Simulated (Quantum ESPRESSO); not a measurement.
**σxx against uniaxial strain in diamond-structure C (space group 227): C11 (Quantum ESPRESSO, PBE)**

```yaml
crystal:
  lattice:
    - [0.00000, 1.78588, 1.78588]
    - [1.75909, 0.00000, 1.78588]
    - [1.75909, 1.78588, 0.00000]
  atoms:
    - { symbol: C, position: [0.50000, 0.50000, 0.50000] }
    - { symbol: C, position: [0.75000, 0.75000, 0.75000] }
```

Method of the run: PBE, GBRV 1.5 ultrasoft (PBE) pseudopotentials (plane waves; Quantum ESPRESSO). Settings: ecutwfc = 52 Ry; ecutrho = 260 Ry; occupations = smearing; smearing = fermi-dirac; degauss = 0.000734986 Ry; potentials = {C: c_pbe_v1.2.uspp.F.UPF}; K_POINTS = automatic 18 18 18 0 0 0; conv_thr = 1e-10 Ry; mixing_beta = 0.7. The cell above is the first row's. The rows stretch one cube axis (x) by the strain ε and hold the other two. Stress is positive in tension. In all rows fractional positions and the k mesh are held.

```
ε (%)  σxx (GPa)
-----  ---------
-1.5           ?
-1.0      -10.61
-0.5       -5.26
0.0         0.03
0.5         5.24
1.0        10.39
1.5        15.47
2.0        20.49
```

Task: Using a parabola, estimate the missing σxx at ε = -1.5 from the other rows, showing the fit.

Result: Least squares gives σxx = 0.025 + 10.5000·ε - 0.1343·ε². Residuals (row less fit): -0.001, -0.001, 0.005, -0.001, -0.001, -0.003, 0.002; standard error 0.003 (degrees of freedom: 4). The slope at ε = 0, 10.5000 GPa per cent, gives C11 ≈ 100 × 10.5000 = 1050 GPa, for the static lattice. At the withheld row, σxx = 0.025 + 10.5000 × (-1.5) - 0.1343 × (-1.5)² = -16.027 GPa. The calculation gives -16.04 GPa, 0.013 GPa below the prediction (under 0.05 % of the range of σxx in the table). The row lies outside the fitted rows, so this is an extrapolation. From the scatter of the fitted rows alone, a prediction at this place has a standard error of 0.006 GPa, so the miss is 2.1 times that.

Carrying the step between the two nearest rows on in a straight line would have given -15.96, off by 0.08; series whose last step already gives the withheld value aren't shown. The reference cell has the volume at which an earlier scan in this program and functional put its minimum by a fit. The runs keep the symmetry of the cell, so they don't test it for distortions. The unstrained cell stands at a pressure of -0.03 GPa, and the constants belong to that pressure. By symmetry this strain leaves no force on the atoms; the largest in the rows is 0.000 eV/Å. Cutoffs and mesh are single choices, not tested for convergence of this quantity. Series with a scatter that would blur these digits, or in which a gap closes, are not shown. Strain series were run only where this level's volume lies within 10 % of a first guess from the measured size.
